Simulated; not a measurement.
Data:

End structure of the (000-1) surface of wurtzite AlN (2x2 with 3 H on 4 top atoms; a constructed slab, bottom: 3 H on 4 bottom sites):

```yaml
crystal:
  lattice:
    - [6.26051, 0.00000, 0.00000]
    - [-3.13025, 5.42176, 0.00000]
    - [0.00000, 0.00000, 32.50000]
  atoms:
    - { symbol: Al, position: [0.33075, 0.16925, 0.34118] }
    - { symbol: Al, position: [0.83848, 0.16925, 0.34117] }
    - { symbol: Al, position: [0.33075, 0.66152, 0.34117] }
    - { symbol: Al, position: [0.83332, 0.66668, 0.35316] }
    - { symbol: N, position: [0.16665, 0.33335, 0.36353] }
    - { symbol: N, position: [0.66637, 0.33274, 0.36266] }
    - { symbol: N, position: [0.16726, 0.83363, 0.36266] }
    - { symbol: N, position: [0.66635, 0.83365, 0.36265] }
    - { symbol: Al, position: [0.16667, 0.33333, 0.42134] }
    - { symbol: Al, position: [0.66667, 0.33333, 0.42134] }
    - { symbol: Al, position: [0.16667, 0.83333, 0.42134] }
    - { symbol: Al, position: [0.66667, 0.83333, 0.42134] }
    - { symbol: N, position: [0.33333, 0.16667, 0.43964] }
    - { symbol: N, position: [0.83333, 0.16667, 0.43964] }
    - { symbol: N, position: [0.33333, 0.66667, 0.43964] }
    - { symbol: N, position: [0.83333, 0.66667, 0.43964] }
    - { symbol: Al, position: [0.33333, 0.16667, 0.49789] }
    - { symbol: Al, position: [0.83294, 0.16593, 0.49806] }
    - { symbol: Al, position: [0.33407, 0.66706, 0.49806] }
    - { symbol: Al, position: [0.83294, 0.66706, 0.49842] }
    - { symbol: N, position: [0.16680, 0.33320, 0.51709] }
    - { symbol: N, position: [0.66644, 0.33334, 0.51710] }
    - { symbol: N, position: [0.16666, 0.83356, 0.51710] }
    - { symbol: N, position: [0.66671, 0.83329, 0.51772] }
    - { symbol: Al, position: [0.16567, 0.33433, 0.57527] }
    - { symbol: Al, position: [0.66861, 0.33429, 0.57532] }
    - { symbol: Al, position: [0.16571, 0.83139, 0.57532] }
    - { symbol: Al, position: [0.66664, 0.83336, 0.57661] }
    - { symbol: N, position: [0.33333, 0.16667, 0.59484] }
    - { symbol: N, position: [0.83479, 0.16960, 0.59482] }
    - { symbol: N, position: [0.33040, 0.66521, 0.59482] }
    - { symbol: N, position: [0.83479, 0.66521, 0.59482] }
    - { symbol: Al, position: [0.33332, 0.16668, 0.65246] }
    - { symbol: Al, position: [0.82686, 0.15374, 0.65349] }
    - { symbol: Al, position: [0.34626, 0.67314, 0.65349] }
    - { symbol: Al, position: [0.82685, 0.67315, 0.65350] }
    - { symbol: N, position: [0.16656, 0.33344, 0.67120] }
    - { symbol: N, position: [0.66684, 0.33344, 0.67120] }
    - { symbol: N, position: [0.16656, 0.83316, 0.67120] }
    - { symbol: N, position: [0.66665, 0.83335, 0.67063] }
    - { symbol: H, position: [0.33226, 0.16774, 0.29232] }
    - { symbol: H, position: [0.83547, 0.16779, 0.29231] }
    - { symbol: H, position: [0.33221, 0.66453, 0.29231] }
    - { symbol: H, position: [0.16796, 0.33204, 0.70283] }
    - { symbol: H, position: [0.66402, 0.33199, 0.70283] }
    - { symbol: H, position: [0.16801, 0.83598, 0.70283] }
```

Model: 46-atom slab, H6Al20N20, 13.3 Å thick at the start with caps and adatoms (thin: gaps and levels are the slab's own), 4x4x1 mesh, Fermi-Dirac 0.025 eV, dipole correction, 8 atoms held, the rest relaxed; start symmetry kept, larger cells not searched; no spin, no spin-orbit, no U.

**Question.** What highest filled level below the top vacuum level does PBE give?

**Answer.** 3.10 eV

**Question.** Estimate the gap of the slab on its k-mesh that PBE returns for this input.

**Answer.** 1.92 eV
